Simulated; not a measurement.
Start of a relaxation of (Co,Rh)Si alloy cell Co3RhSi4 (FeSi (B20) type start), prepared with a machine-learned potential:

```
CELL_PARAMETERS angstrom
      4.50807     0.00179     4.50862
      0.00133     4.50790     4.50908
     -0.00391    -4.50955     4.51074
ATOMIC_POSITIONS crystal
  Co 0.85629 0.06786 0.42192
  Co 0.85218 0.57678 0.92946
  Rh 0.64815 0.27714 0.92834
  Co 0.64343 0.78833 0.42780
  Rh 0.35025 0.57837 0.71444
  Co 0.35303 0.07223 0.22387
  Co 0.15402 0.07477 0.92849
  Co 0.13742 0.57589 0.42713
  Si 0.13899 0.41957 0.08843
  Si 0.16229 0.92211 0.56167
  Si 0.33783 0.22941 0.58044
  Si 0.33686 0.74853 0.08983
  Si 0.65657 0.91211 0.76194
  Si 0.67277 0.41618 0.25683
  Si 0.86104 0.41695 0.56769
  Si 0.83889 0.92378 0.09173
```

Computed with PBE (plane waves to 420 eV, PAW). Scalar-relativistic, without spin–orbit coupling; the runs are not spin-polarised. Its k-point mesh 7×6×6, Fermi–Dirac width 0.05 eV.

Held fixed: nothing of the cell; free forces relaxed under 0.03 eV/Å.

Problem. What does it relax into, and how much energy is released?

Solution. The energy falls by 0.049 eV, and the end has space group P1.

```
CELL_PARAMETERS angstrom
      4.50692     0.00131     4.50168
     -0.00684     4.51414     4.50982
     -0.01234    -4.51701     4.51271
ATOMIC_POSITIONS crystal
  Co 0.85872 0.06869 0.42214
  Co 0.85139 0.57604 0.92919
  Rh 0.64664 0.28011 0.92888
  Co 0.64632 0.78433 0.42541
  Rh 0.35260 0.57506 0.71525
  Co 0.35324 0.07199 0.22000
  Co 0.14921 0.07428 0.92762
  Co 0.13874 0.57547 0.42816
  Si 0.14361 0.41978 0.08829
  Si 0.16200 0.92382 0.56866
  Si 0.33712 0.23181 0.57916
  Si 0.33698 0.74730 0.08811
  Si 0.65716 0.91396 0.76112
  Si 0.67110 0.41748 0.25907
  Si 0.85706 0.41777 0.56971
  Si 0.83810 0.92211 0.08924
```
